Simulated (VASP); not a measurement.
**PbF2: shear stress against shear**

PbF2 (fluorite, Fm-3m, 17.947 Å³/atom and stress up to 0.02 GPa in the relaxed cell, cube axes along x, y and z) under an engineering shear γ in the xy plane. PBE in VASP (plane waves, PAW), 600 eV, 10×10×10 Γ-centred mesh, Gaussian smearing 0.05 eV; ions are relaxed, or left where forces stay under 0.02 eV/Å, within the symmetry of each cell. Stress is positive for a compressed cell.

Here s stands for strain and y for shear stress.

```
strain (%)  shear stress (GPa)
----------  ------------------
0.00                      0.00
0.50                     -0.11
1.00                     -0.21
1.50                     -0.31
3.00                         ?
```

Using a straight line, estimate the missing y at s = 3.00 from the other rows, showing the fit.

Means: s 0.75000, y -0.158. About the means, the sum of products is -0.25750 and the sum of squares of s is 1.2500; the slope is their ratio. Least squares gives y = -0.003 - 0.2060·s. Residuals (row less fit): 0.003, -0.004, -0.001, 0.002; standard error 0.004 (degrees of freedom: 2). The slope gives the elastic constant C44 = 20.6 ± 0.3 GPa (± standard error of the fit, which holds the terms cut off). At the withheld row, y = -0.003 - 0.2060 × 3.0 = -0.621 GPa. The calculation gives -0.61 GPa, 0.011 GPa above the prediction (1.8 % of the range of y in the table). The row lies outside the fitted rows, so this is an extrapolation. The scatter of the fitted rows lies at the last printed digit.

Spin-orbit coupling is left out, which can shift these values for the heavy elements here. PbF2 is here the β form. Rows are the converged runs of the series near zero and its far end, less any whose ions stayed unrelaxed beside relaxed ones; series whose fitted rows scatter by over a few per cent of the range, as at a crossing or softening among them, aren't shown in this form. Most that stay on the fit to the last digits aren't either.
